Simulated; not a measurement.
**CaSe, pressure series**

Start from CaSe in the rock salt structure (space group Fm-3m, No. 225; a = 5.958 Å).

Cell and atoms are relaxed at each pressure.

Computed with plane-wave PAW DFT at the PBE level (unnamed code 420 eV), spin-orbit coupling left out.

```tsv
pressure (GPa)	band gap (eV)
-1	2.13
0	2.08
0.3	2.07
0.7	2.05
1.5	2.02
3	?
5	1.86
7.5	1.76
10	1.66
```

### Question
Fit E_g = E₀ + αP + βP² to the rows shown and predict the withheld row.

### Answer
Least squares on the printed values gives E₀ = 2.08 eV, α = -45.9 meV/GPa, β = 0.36 meV/GPa² (largest residual 0.00 eV); this predicts 1.95 eV, and the run gives 1.95 eV, in agreement.

Load acts through the strain it causes; cell and atoms are relaxed under it. Stability against distortions was not tested. Competing high-pressure phases were not computed.
